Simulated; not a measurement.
Data:

```
CELL_PARAMETERS angstrom
      0.00000     5.73955     5.78260
      5.73955     0.00000     5.78260
      5.73955     5.73955     0.00000
ATOMIC_POSITIONS crystal
  Bi 0.00000 0.00000 0.00000
  Ag 0.50000 0.50000 0.50000
  Cs 0.25000 0.25000 0.25000
  Cs 0.75000 0.75000 0.75000
  Br 0.25166 0.74834 0.25166
  Br 0.25166 0.74834 0.74834
  Br 0.74834 0.25166 0.74834
  Br 0.74834 0.25166 0.25166
  Br 0.25001 0.25001 0.74999
  Br 0.74999 0.74999 0.25001
```

No spin polarisation.

Calculations: PBE, spin-orbit coupling left out. Settings: 5×5×5 k-points, 0.05 eV Fermi–Dirac smearing.

Question: Predict the space group, stress and hole mass.

Answer: The space group is I4/mmm (No. 139). The stress (xx, yy, zz, yz, xz, xy; compression positive) is (-0.12, -0.12, -0.22, 0.00, 0.00, 0.00) GPa and the hole mass is 0.21 mₑ along x, 0.68 mₑ along y, 0.96 mₑ along z (at X).

Spin-orbit coupling, missing from the scalar runs, can matter with Bi. The levels and masses belong to the bands next to the band gap. The cells carry an imposed strain or load. Masses are band curvatures over ±0.01 Å⁻¹ around the edge. Whether these cells are dynamically stable was not tested. The cell was made from Cs2AgBiBr6 (space group Fm-3m, No. 225) by this change: uniaxial strain ε_zz = +0.75 %.
